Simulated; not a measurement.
Troubleshooting the program: a failed run on BaIn (Cmcm, 8 atoms in the cell). The aim is a self-consistent single point with DFT, PBEsol, plane waves, default PAW files made with PBE.

Cell that was meant: a = 7.7406 Å, b = 7.7406 Å, c = 5.6879 Å, α = 90.00°, β = 90.00°, γ = 113.92°.

Part of the input:

Input:
```yaml
  xc: pbesol
  pseudopotentials: { kind: paw }
scf:
  occupations: { method: mp, width: 0.136 }
output:
  forces: true
  eigenvalues: true
```

The program printed (abridged):

```
Error: YAML parse error: error: line 22 column 26: unknown occupation method `mp` (expected fermi_dirac | gaussian | methfessel_paxton | cold | fixed | tetrahedron | tetrahedron_uncorrected | explicit)
  --> <input>:22:26
   |
20 |   pseudopotentials: { kind: paw }
21 | scf:
22 |   occupations: { method: mp, width: 0.136 }
   |                          ^ unknown occupation method `mp` (expected fermi_dirac | gaussian | methfessel_paxton | cold | fixed | tetrahedron | [...]
23 | output:
24 |   forces: true
   |
```

Question: From the messages shown, name the fault and mend the input.

Answer: The fault is a value that the program does not know. The key takes a closed list of words, and names differ between codes. Here `mp` is a short name for Methfessel–Paxton smearing, which this program calls `methfessel_paxton`; that word keeps the scheme that was meant. The input below takes Fermi–Dirac smearing instead, which is another scheme and also suits a metal. The program stopped before any SCF iteration.

An input that runs soundly differs in these lines (not the only fix; some lines may just follow from the change or write a value another way):
```diff
-  occupations: { method: mp, width: 0.136 }
+  occupations: { method: fermi_dirac, width: 0.136 }
```

With that input, the run converged in 7 iterations: free energy E − TS (on the zero of these files) -45555.7436 eV; Fermi level (on the code's own zero) 8.03 eV; pressure -2.64 GPa; largest force (vector length) 0.213 eV/Å (DFT, PBEsol, plane waves, default PAW files made with PBE).

On the sound input: the starting cell comes from a database of computed structures (which also holds hypothetical and non-ambient phases and stackings), without a prior relaxation at this level. Its lattice was rescaled by a random factor within 2.5 % of one. The program's pressure includes its estimate of the finite-basis (Pulay) stress.
